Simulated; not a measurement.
# Effect of strain tensor (xx, yy, zz, yz, xz, xy) = (−0.19, +0.31, +0.21, −0.78, +1.12, −0.23) % on HfN

Consider HfN in the rock salt structure (space group Fm-3m, No. 225; a = 4.5479 Å). Axes: x, y, z lie along the cube axes.

Perturbation: the symmetric strain tensor [-0.0019 -0.0023 0.0112; -0.0023 0.0031 -0.0078; 0.0112 -0.0078 0.0021], atoms relaxed at fixed cell.

Method: PBE, no spin-orbit coupling. Settings: 18×18×18 k-points, 0.05 eV Fermi–Dirac smearing.

| quantity | base | changed | shift |
|---|---|---|---|
| volume per atom | 11.76 Å³ | 11.79 Å³ | +0.037 Å³ |
| space group | Fm-3m (No. 225) | P-1 (No. 2) | – |
| shortest interatomic distance | 4.297 bohr | 4.289 bohr | -0.008 bohr |
| energy relative to the base (free energy F) | 0 meV/atom | +3.5 meV/atom | +3.5 meV/atom |
| pressure (mean of the normal stresses, compression positive) | 0.0 GPa | -0.8 GPa | -0.8 GPa |
| band gap | zero | zero | – |
| stress (xx, yy, zz, yz, xz, xy; compression positive) (rough) | – | (0.5, -1.7, -1.2, 1.8, -2.6, 0.5) GPa | – |

Final structure:

```yaml
crystal:
  lattice:
    - [0.02024, 2.26326, 2.26098]
    - [2.29509, -0.02297, 2.30419]
    - [2.26439, 2.27576, 0.00773]
  atoms:
    - { symbol: N, position: [0.00000, 0.00000, 0.00000] }
    - { symbol: Hf, position: [0.50000, 0.50000, 0.50000] }
```

Without a gap, meshes like the base's 18×18×18 leave anisotropic stresses uncertain by several tenths of a GPa, and small strain energies with them. Stability against distortions was not tested. The final runs are not spin-polarised. An odd electron count without spin: HfN.
